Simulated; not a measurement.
Consider Cl (2 atoms a cell; a hypothetical phase, not in the database extracts checked; relaxed with 0.1 eV smearing).

```xyz
2
Lattice="0.0000 1.8369 6.9581 1.8367 0.0000 6.9581 1.8367 1.8369 0.0000" Properties=species:S:1:pos:R:3 pbc="T T T"
Cl     1.8367     1.8369     1.8371
Cl     1.8367     1.8369    12.0792
```

Cartesian axes are those of the cell as printed.

The values are results of r2SCAN+rVV10 (plane waves to 500 eV, PAW, without spin-orbit coupling), not measurements.

Perturbation: the cell is stretched by 1.75 % along z with no lateral relaxation, atoms relaxed at fixed cell.

Predict the stress tensor and what it implies for the stiffness.

Stress of the strained cell less that of the base (GPa, compression positive):
```
    0.0     0.0     0.0
    0.0     0.0     0.0
    0.0     0.0    -0.4
```

Then −Δσ_ii/ε with ε = 0.0175 gives secant stiffness values (nonlinear terms included at this strain): C33 ≈ 21 GPa.

Whether these cells are dynamically stable was not tested.

The program is a quantum-chemistry and plane-wave code.
